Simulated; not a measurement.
Worked example: self-consistent single point of LaGePd (C2/m, 6 atoms in the cell) in the unnamed code.

Method of the run: PBEsol with spin-orbit coupling, PAW files made with PBE (plane waves; the unnamed code).

```
CELL_PARAMETERS angstrom
      5.27341    -2.28443     0.00000
      5.27341     2.28443     0.00000
     -5.27110     0.00000     5.57818
ATOMIC_POSITIONS crystal
  La 0.46648 0.46648 0.70601
  La 0.53352 0.53352 0.29399
  Ge 0.16075 0.16075 0.11074
  Ge 0.83925 0.83925 0.88926
  Pd 0.81438 0.81438 0.27811
  Pd 0.18562 0.18562 0.72189
```

Reference input (self-consistent single point, DFT, PBEsol, plane waves, PAW files made with PBE): kpoints.mp_grid.grid = 5 5 3; hamiltonian.xc = pbesol; hamiltonian.pseudopotentials = {kind: paw} (the program's default PAW files); scf.occupations.method = gaussian; scf.occupations.width = 0.136 eV. This run's input differs from it in these lines:

Unnamed-code input:
```diff
@@ -17,3 +17,6 @@
   xc: pbesol
-  pseudopotentials: { paw: { folder: ./paw }, kind: paw }
+  pseudopotentials: { paw: { folder: ./paw }, kind: paw_fr }
+magnetization:
+  noncollinear: true
+  spin_orbit: true
 scf:
```

Output (repeated stretches shortened):

```
SCF iter   1: F=—  HF=-34710.608099 eV  |F-HF|=—  |Δ(HF+E_count)|=         —  Δρ=6.81e-1  dr2=1.22e3  dr2_m=0.00e0 (ungated)  ethr=3.10e-3  |M|=0.00e0 ∫|m|=0.00e0 μB  |m|>n=0.0e0 m-floor=0.0e0 τ_xc=0.0e0  β_m=0.30  ⟨swp⟩=5.0  Hψ=5461  notcnv=0
all-band conjugate gradients solve this SCF's bands
preconditioner: auto → Kerker (q_TF=auto, 2.533 Å⁻¹)
spin=Noncollinear: Kerker preconditioning applied to the charge; magnetization (m_x, m_y, m_z) channels mix plain (no charge-response kernel on spin).
   [... lines left out ...]
SCF iter  12: F=—  HF=-34663.281344 eV  |F-HF|=—  |Δ(HF+E_count)|=   8.54e-7  Δρ=8.64e-6  dr2=1.94e-7  dr2_m=0.00e0 (ungated)  ethr=7.21e-9  |M|=0.00e0 ∫|m|=0.00e0 μB  |m|>n=0.0e0 m-floor=0.0e0 τ_xc=0.0e0  β_m=0.95  ⟨swp⟩=2.0  Hψ=1659  notcnv=0  defer=274
SCF iter  13: F=-34663.281344 eV  HF=-34663.281344 eV  |F-HF|=2.49e-8  |Δ(HF+E_count)|=   3.03e-8  Δρ=4.52e-6  dr2=3.37e-8  dr2_m=0.00e0 (ungated)  ethr=1.16e-10  |M|=0.00e0 ∫|m|=0.00e0 μB  |m|>n=0.0e0 m-floor=0.0e0 τ_xc=0.0e0  ⟨swp⟩=23.9  Hψ=9857  notcnv=0
SCF 1 converged in 13 iterations: F = -34663.281344 eV  dr2 = 3.37e-8
Magnetization: |M| = 0.0000 μB,  M = (+0.0000, +0.0000, +0.0000) μB
Absolute magnetization: 0.0000 μB (∫|m|)
  site 0: m = (+0.0000, +0.0000, +0.0000) μB, |m| = 0.0000 μB  (R = 1.26 Å)
  site 1: m = (+0.0000, +0.0000, +0.0000) μB, |m| = 0.0000 μB  (R = 1.26 Å)
  site 2: m = (+0.0000, +0.0000, +0.0000) μB, |m| = 0.0000 μB  (R = 1.05 Å)
  site 3: m = (+0.0000, +0.0000, +0.0000) μB, |m| = 0.0000 μB  (R = 1.05 Å)
  site 4: m = (+0.0000, +0.0000, +0.0000) μB, |m| = 0.0000 μB  (R = 1.06 Å)
  site 5: m = (+0.0000, +0.0000, +0.0000) μB, |m| = 0.0000 μB  (R = 1.06 Å)
Free energy (F): -34663.281344 eV
Internal energy: -34663.250983 eV  (E = F + TS)
E sigma→0 (E₀):  -34663.266163 eV
Entropy (-TS):   -0.030361 eV (-5.060 meV/atom)
Fermi energy:    13.270071 eV
   [... lines left out ...]
  atom   6  Pd     0.04116032    -0.00000000    -0.06892081
--- Stress (GPa, compression-positive) ---
       -3.427855       0.000000      -0.409553
        0.000000      -4.327420      -0.000000
       -0.409553      -0.000000      -3.496191
  P = ⅓ Tr σ = -3.7505 GPa (-37.505 kbar)
  The stress holds the Pulay correction. Without it, at fixed plane waves, as pw.x and ABINIT print it: P = -3.8109 GPa
```

The run converged in 13 iterations. Against the reference run the pressure hardly changes (-3.72 to -3.75 GPa) and the largest force hardly changes (0.079 to 0.080 eV/Å).

The starting cell comes from a database of computed structures (which also holds hypothetical and non-ambient phases and stackings), without a prior relaxation at this level. With a pressure of about -4 GPa the cell is away from its equilibrium volume at this level. The unnamed code's pressure includes its estimate of the finite-basis (Pulay) stress.

Cost on one core of a shared machine: roughly 60 s.
